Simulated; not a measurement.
A working input for AgBr (Fm-3m, 2 atoms in the cell) (DFT, PBE, plane waves, PAW files):

Input:
```yaml
# AgBr
crystal:
  lattice:
    - [0.000000, 2.900557, 2.900557]
    - [2.900557, 0.000000, 2.900557]
    - [2.900557, 2.900557, 0.000000]
  atoms:
    - { symbol: Ag, position: [0.000000, 0.000000, 0.000000] }
    - { symbol: Br, position: [0.500000, 0.500000, 0.500000] }
basis:
  ecutwfc: 420.0 eV
kpoints:
  mp_grid:
    grid: [7, 7, 7]
hamiltonian:
  xc: pbe
  pseudopotentials:
    paw: { folder: ./paw }
    kind: paw
scf:
  occupations:
    method: fixed
output:
  forces: true
  eigenvalues: true
  stress: true
```

The run converged in 8 iterations: free energy E − TS (on the zero of these files) -10374.4379 eV; top of the valence band (on the code's own zero) 7.59 eV; gap on the k-point mesh 0.75 eV; pressure 0.86 GPa. Each of these slips is then made, one at a time:

(1)
```diff
-  xc: pbe
+  xc: pw91
```

(2)
```diff
+  max_iter: 2
```

Q: What happens in each case?

A: 
(1) A value that the program does not know. The program stopped before any SCF iteration.
```
Error: YAML parse error: error: line 16 column 7: hamiltonian.xc: unknown variant `pw91`, expected one of `lda`, `lda-pw`, `pw92`, `pbe`, `pbesol`, `rpbe`, `revpbe`, `blyp`, `pbe0`, `revpbe0`, `b3lyp`, `b3lyp5`, `hse06`, `wpbeh`, `hiss`, `lc_wpbe`, `cam_b3lyp`, `hf`, `r2scan`, `r2scanh`, `r2scan0`, `r2scan50`
  --> <input>:16:7
   |
14 | [...]
```

(2) An iteration limit that is too low. The run ended unconverged after 2 iterations.
```
did not converge after 2 iterations: dr2 = 3.06e-1 (threshold 1.00e-7), under the density mixer `msr1`, which `scf.mixing.algorithm: auto` chose by the deck's other keys (type `scf.mixing.algorithm: msr1` to keep it); at k-index 0, counted from 0 in this SCF's own list of k-points, the highest band that the last eigensolve's fill by count filled, 5 [...]
```

The starting cell comes from a database of computed structures (which also holds hypothetical and non-ambient phases and stackings), without a prior relaxation at this level. Its lattice was rescaled by a random factor within 2.5 % of one. The program's pressure includes its estimate of the finite-basis (Pulay) stress.

Left out of this page: 4 runs of the series outside the window shown, repeating another row's setting, or not comparable.
